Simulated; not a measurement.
Start from LaTiO3 in the cubic perovskite structure (space group Pm-3m, No. 221; a = 3.9057 Å).

Level of theory: DFT with PBEsol, PAW potentials and a 420 eV plane-wave cutoff, no SOC.

For the base:

The pressure is 0.0 GPa.

Modification: every lattice vector is shortened by 5.65 %, atoms relaxed at fixed cell.

What happens to the energy relative to the base?

The energy grows by 0.261 eV/atom.

Predict the new pressure.

The pressure goes from zero to 51.4 GPa.

The cells carry an imposed strain or load. Whether these cells are dynamically stable was not tested. No Hubbard U is applied, and correlation can decide whether such a compound is a metal. All final runs are without spin polarisation. An odd electron count without spin: LaTiO3. Many cubic perovskites are stable only at high temperature; tilts and polar distortions were not tested.
